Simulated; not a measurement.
Consider Rh in the fcc (Cu type) structure (space group Fm-3m, No. 225; a = 3.8322 Å; relaxed with 0.1 eV smearing). Axes: x, y, z lie along the cube axes.

The values are results of PBE (plane waves to 420 eV, PAW, no spin-orbit coupling), earlier PAW set, not measurements.

Strains are applied to the cell and any free atomic positions relax; under stress the whole cell relaxes.

One change was made to it. Results:

```csv
quantity,base,after
volume per atom,14.07 Å³,14.11 Å³
energy relative to the base (free energy F),0 meV/atom,+0.6 meV/atom
```

Problem. Which change produced these results?
A. uniaxial strain ε_yy = −3.77 %
B. uniaxial stress, 2 GPa tension along z
C. uniaxial stress, 8 GPa compression along z

Solution. B, uniaxial stress, 2 GPa tension along z. For comparison, the energy relative to the base in the other runs: uniaxial stress, 8 GPa compression along z gives +9.4 meV/atom; uniaxial strain ε_yy = −3.77 % gives +27 meV/atom.

Stability under load was not tested beyond the relaxation. All final runs are without spin polarisation.

The program is a code for electronic structure.
